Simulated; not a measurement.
Start of a relaxation of zinc blende CuCl, (110) cell, strained to ZnSe (held in plane at the lattice of ZnSe):

```
CELL_PARAMETERS angstrom
      4.05397     0.00000     0.00000
      0.00000     5.73216     0.00000
      0.00000     0.00000     3.68177
ATOMIC_POSITIONS crystal
  Cu 0.00000 0.00000 0.00000
  Cl 0.50000 0.25000 0.00000
  Cu 0.50000 0.50000 0.50000
  Cl 0.00000 0.75000 0.50000
```

Level of theory: PBE (plane waves to 420 eV, PAW). No spin–orbit coupling. Its k-point mesh 8×6×8, Fermi–Dirac width 0.01 eV.

Held fixed: cell quantities a, b, angles; free forces relaxed under 0.01 eV/Å.

Q: What does it relax into, and how much energy is released?

A: The energy falls by 0.030 eV, and the end has space group Imm2, which the start had and the run cannot lower.

```
CELL_PARAMETERS angstrom
      4.05397     0.00000     0.00000
      0.00000     5.73216     0.00000
      0.00000     0.00000     3.58377
ATOMIC_POSITIONS crystal
  Cu 0.00000 0.01834 0.00000
  Cl 0.50000 0.23166 0.00000
  Cu 0.50000 0.51834 0.50000
  Cl 0.00000 0.73166 0.50000
```
